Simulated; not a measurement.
Results of r²SCAN+rVV10 (plane waves, PAW) for CsCl-type RbCl (model structure).

Numerical settings: plane-wave cutoff 500 eV, 8×8×8 k mesh, gaussian smearing 0.02 eV, scalar-relativistic PAW data made under PBE.

Cell (relaxed at this level):

```cif
data_ClRb
_chemical_formula_sum 'Rb1 Cl1'
_space_group_name_H-M_alt 'Pm-3m'
_space_group_IT_number 221
_space_group_name_Hall '-P 4 2 3'
_cell_length_a 3.88684
_cell_length_b 3.88684
_cell_length_c 3.88684
_cell_angle_alpha 90.000
_cell_angle_beta 90.000
_cell_angle_gamma 90.000
loop_
_atom_site_label
_atom_site_type_symbol
_atom_site_symmetry_multiplicity
_atom_site_Wyckoff_symbol
_atom_site_fract_x
_atom_site_fract_y
_atom_site_fract_z
_atom_site_occupancy
Rb1 Rb 1 a 0.00000 0.00000 0.00000 1
Cl1 Cl 1 b 0.50000 0.50000 0.50000 1
```

Task: Predict the band gap.

Result: 
- band gap = 5.85 eV (on the SCF k mesh)

Note: the relaxation could raise the start's symmetry but not lower it, so the cell can be a saddle point.

Spin–orbit coupling is not included.

The computed numbers hold no vibrational or temperature effects.

A model structure was made by putting elements into a prototype or built by hand; it is no filed structure, need not be a known phase, and can be a saddle point held by its symmetry.
